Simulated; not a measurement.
# Hf on the B site + N vacancy in zinc-blende BN

Computed with PBE, PAW (plane waves to 420 eV). Cell: 64 sites, 2×2×2 repeats of a cell of 8 atoms; final energies on a 2×2×2 shifted mesh. Sites at the start: the B site; N 1.57 Å away. Charged cells carry a point-charge image correction with potential alignment at far atoms. Dielectric constants: PBE linear response of the host. Host gap at this level: 4.46 eV. A cell of this size leaves errors of a few tenths of an eV. Levels are measured in PBE's own, too narrow, gap. Spin–orbit coupling is left out, which matters for these heavy elements. Each state is the lowest found from its start.

Formation energies E_f are given with the Fermi level at the valence-band maximum. Chemical conditions: B-rich (Δμ(B) = 0.00 eV, Δμ(N) = -2.35 eV, Δμ(Hf) = -3.02 eV, bounded by HfB2 (P6/mmm); only phases computed here count, gases as isolated molecules at 0 K); N-rich (Δμ(B) = -2.35 eV, Δμ(N) = 0.00 eV, Δμ(Hf) = -3.51 eV, bounded by Hf3N4 (I-43d); only phases computed here count, gases as isolated molecules at 0 K). Reference phases: B: alpha boron, Hf: hcp Hf, N: N2 molecule in a box.

The name describes the start; the neighbours show where the atoms ended.

Charges with a result: +2, +1, 0, −1. Others weren't obtained, and one of them could lie lower, also by skipping a charge.

```tsv
charge	moment (μB)	largest move off a lattice site (Å)	neighbours of the last Hf atom of the defect at the end (Å)	image correction with alignment (eV)	E_f, B-rich (eV)	E_f, N-rich (eV)
+2†	not spin-polarised	0.44	N 1.97, N 1.97, N 1.97, B 2.41, B 2.41, B 2.41	2.85	–	–
+1†	1.0	0.55	N 1.96, N 1.96, N 2.08, B 2.23	1.11	–	–
0†	not spin-polarised	0.65	N 1.99, N 1.99, B 2.10, N 2.17	0.00	11.62	12.11
−1†	1.0	0.73	N 2.03, N 2.03, B 2.06, N 2.23, B 2.28, B 2.28	-0.44	–	–
```

† Not settled in this cell, so no level is given: charge +2: a large or scattered potential alignment, an image correction of 2.8 eV; charge +1: a large or scattered potential alignment; charge 0: no spin-polarised start tried; charge −1: a large or scattered potential alignment.

Flagged in the runs: a doubtful potential alignment, a strain field that reaches the edge of the cell.

All states together cost around 24 core-minutes (rough).
